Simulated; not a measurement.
Start of a relaxation of WSe2 on TaS2 (TaS2 trigonal-prismatic (1H); WSe2 trigonal-prismatic (1H); with S of the lower layer towards Se of the upper; layers strained to one cell):

```
CELL_PARAMETERS angstrom
      3.31285     0.00000     0.00000
     -1.65642     2.86901     0.00000
      0.00000     0.00000    27.60000
ATOMIC_POSITIONS crystal
  S  0.66667 0.33333 0.32609
  Ta 0.33333 0.66667 0.38297
  S  0.66667 0.33333 0.43986
  Se 0.00000 0.00000 0.55217
  W  0.33333 0.66667 0.61304
  Se 0.00000 0.00000 0.67391
```

Level of theory: PBE (plane waves to 420 eV, PAW). No spin–orbit coupling; the runs are not spin-polarised. Its k-point mesh 15×15×1, Fermi–Dirac width 0.05 eV. A dipole correction is on.

Without a dispersion term the force test is met over a range of spacings. Held fixed: the whole cell; free forces relaxed under 0.012 eV/Å.

Task: What does it relax into, and how much energy is released?

Result: The energy falls by 0.032 eV, and the end has space group P3m1, which the start had and the run cannot lower; the largest move of an atom within the cell is 0.414 Å (Se6).

```
CELL_PARAMETERS angstrom
      3.31285     0.00000     0.00000
     -1.65642     2.86901     0.00000
      0.00000     0.00000    27.60000
ATOMIC_POSITIONS crystal
  S  0.66667 0.33333 0.31113
  Ta 0.33333 0.66667 0.36802
  S  0.66667 0.33333 0.42499
  Se 0.00000 0.00000 0.56702
  W  0.33333 0.66667 0.62797
  Se 0.00000 0.00000 0.68890
```
